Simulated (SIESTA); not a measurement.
A self-consistent single point of TiPt₃ (Pm-3m, 12 atoms in the cell) with SIESTA.

Method of the run: SIESTA with LDA PW92, numerical atomic orbitals TZP, PseudoDojo LDA standard norm-conserving potentials (rewritten from UPF to PSML).

The change in words: 3 x 1 x 1 supercell, mesh divided and rounded up; kgrid.MonkhorstPack: 8 8 8 → 3 8 8. Reference geometry:
```xyz
4
Lattice="3.9591 0.0000 0.0000 0.0000 3.9591 0.0000 0.0000 0.0000 3.9591" Properties=species:S:1:pos:R:3 pbc="T T T"
Ti     0.0000     0.0000     0.0000
Pt     1.9795     1.9795     0.0000
Pt     0.0000     1.9795     1.9795
Pt     1.9795     0.0000     1.9795
```

Reference input (self-consistent single point, DFT, LDA PW92, numerical atomic orbitals TZP, PseudoDojo LDA standard norm-conserving potentials (rewritten from UPF to PSML)): XC.functional = LDA; XC.authors = PW92; potentials = PseudoDojo LDA standard; PAO.BasisSize = TZP; PAO.EnergyShift = 0.005 Ry; MeshCutoff = 300 Ry; kgrid.MonkhorstPack = 8 8 8; OccupationFunction = FD; ElectronicTemperature = 1160.45 K; MaxSCFIterations = 150; SCF.Mixer.Method = Pulay; SCF.Mixer.Weight = 0.2. This run's input differs from it in these lines:

```diff
@@ -4,3 +4,3 @@
 
-NumberOfAtoms                4
+NumberOfAtoms                12
 NumberOfSpecies              2
@@ -12,3 +12,3 @@
 %block LatticeVectors
-     3.959066000    0.000000000    0.000000000
+    11.877198000    0.000000000    0.000000000
      0.000000000    3.959066000    0.000000000
@@ -19,5 +19,13 @@
      0.000000000    0.000000000    0.000000000  1
-     3.740775225    3.740775225    0.000000000  2
+     7.481542968    0.000000000    0.000000000  1
+    14.963108380    0.000000000    0.000000000  1
+     3.740782706    3.740775225    0.000000000  2
+    11.222325674    3.740775225    0.000000000  2
+    18.703868642    3.740775225    0.000000000  2
      0.000000000    3.740775225    3.740775225  2
-     3.740775225    0.000000000    3.740775225  2
+     7.481542968    3.740775225    3.740775225  2
+    14.963108380    3.740775225    3.740775225  2
+     3.740782706    0.000000000    3.740775225  2
+    11.222325674    0.000000000    3.740775225  2
+    18.703868642    0.000000000    3.740775225  2
 %endblock AtomicCoordinatesAndAtomicSpecies
@@ -30,3 +38,3 @@
 %block kgrid.MonkhorstPack
-    8   0   0  0.0
+    3   0   0  0.0
     0   8   0  0.0
```

Log, with long lists cut:

```
        iscf     Eharris(eV)        E_KS(eV)     FreeEng(eV)     dDmax    Ef(eV) dHmax(eV)
   scf:    1   -36343.367920   -36704.290320   -36704.746700  1.692772 -2.297647 24.783967
   scf:    2   -36623.679038   -36810.664111   -36810.701294  1.487034 -2.800564 23.335458
   scf:    3   -36858.951424   -36837.875681   -36837.914633  0.172106 -2.800716 14.161963
   scf:    4   -33372.345174   -35748.619175   -35749.402368  1.473336 -4.946567 99.584804
   scf:    5   -37063.166016   -36846.643563   -36847.035265  1.284341 -3.751702  7.269132
   [... 12 lines left out ...]
   scf:   18   -36854.161110   -36854.161106   -36854.353268  0.000051 -3.703792  0.000499
   scf:   19   -36854.161111   -36854.161108   -36854.353268  0.000106 -3.703770  0.000717
   scf:   20   -36854.161094   -36854.161101   -36854.353268  0.000042 -3.703794  0.000415
   scf:   21   -36854.161113   -36854.161107   -36854.353268  0.000007 -3.703790  0.000164
SCF Convergence by DM+H criterion
max |DM_out - DM_in|         :     0.0000065466
max |H_out - H_in|      (eV) :     0.0001637803
SCF cycle converged after 21 iterations

Using DM_out to compute the final energy and forces

siesta: E_KS(eV) =           -36854.1611

siesta: E_KS - E_eggbox =    -36854.1611

siesta: Atomic forces (eV/Ang):
     1    0.000019   -0.000000   -0.000000
     2    0.011956   -0.000000   -0.000000
     3   -0.011975   -0.000000   -0.000000
     4   -0.002522    0.000000    0.000000
     5   -0.000005    0.000000   -0.000000
     6    0.002526   -0.000000    0.000000
     7   -0.000004    0.000000    0.000000
     8    0.004536   -0.000000   -0.000000
     9   -0.004532   -0.000000   -0.000000
    10   -0.002521    0.000000    0.000000
    11   -0.000005   -0.000000    0.000000
   [... lines left out ...]
siesta: FreeEng =    -36854.353268
siesta: Cell volume =        186.165620 Ang**3
siesta:        -161.99017175       -161.91719331  kBar
   [... lines left out ...]
     1     0.107426   11.892574  Ti
     2     0.106866   11.893134  Ti
     3     0.106860   11.893140  Ti
     4    -0.035826   18.035826  Pt
     5    -0.035206   18.035206  Pt
     6    -0.035828   18.035828  Pt
     7    -0.035224   18.035224  Pt
     8    -0.036103   18.036103  Pt
     9    -0.036105   18.036105  Pt
    10    -0.035826   18.035826  Pt
    11    -0.035206   18.035206  Pt
    12    -0.035828   18.035828  Pt
 Total     0.000000
```

The run converged in 21 iterations. Against the reference run the free energy is nearly the same (within 1 meV/atom), the pressure hardly changes (-16.21 to -16.20 GPa) and the largest force goes from 0.000 to 0.012 eV/Å. This force is a numerical artefact: by symmetry all forces vanish in both cells, but the real-space grid has 128 points along the tripled axis, which three doesn't divide, so equivalent atoms sit differently on the grid (the egg-box effect).

The starting cell comes from a database of computed structures (which also holds hypothetical and non-ambient phases and stackings), without a prior relaxation at this level. Its lattice was rescaled by a random factor within 2.5 % of one. Spin polarisation is off. Values carry the incompleteness of an atom-centred basis. With a pressure of about -16 GPa the cell is away from its equilibrium volume at this level.

Cost on one core of a shared machine: roughly 10 min.
